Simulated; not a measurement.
TiS2 in the CdI2 type structure (space group P-3m1, No. 164; layered, stacked along the Cartesian z axis)

```cif
data_S2Ti
_chemical_formula_sum 'Ti1 S2'
_space_group_name_H-M_alt 'P-3m1'
_space_group_IT_number 164
_space_group_name_Hall '-P 3 2"'
_cell_length_a 3.40998
_cell_length_b 3.40998
_cell_length_c 5.74070
_cell_angle_alpha 90.000
_cell_angle_beta 90.000
_cell_angle_gamma 120.000
loop_
_atom_site_label
_atom_site_type_symbol
_atom_site_symmetry_multiplicity
_atom_site_Wyckoff_symbol
_atom_site_fract_x
_atom_site_fract_y
_atom_site_fract_z
_atom_site_occupancy
Ti1 Ti 1 a 0.00000 0.00000 0.00000 1
S1 S 2 d 0.33333 0.66667 0.24491 1
```

Computed with an electronic-structure code, r2SCAN+rVV10, PAW, cutoff 500 eV, without spin-orbit coupling. Γ-centred 16×16×8 mesh, Fermi–Dirac width 0.05 eV.

| Quantity | Value |
|---|---|
| Volume per atom | 19.27 Å³ |
| Density | 3.22 g/cm³ |
| Band gap | 0.13 eV, indirect, Γ → L |
| Total energy | -1439.560 eV/atom (σ→0; compares only within this code and set-up) |

Stability against distortions was not tested. The final runs are not spin-polarised. The zero or small gap of TiS2 can change with the level of theory.
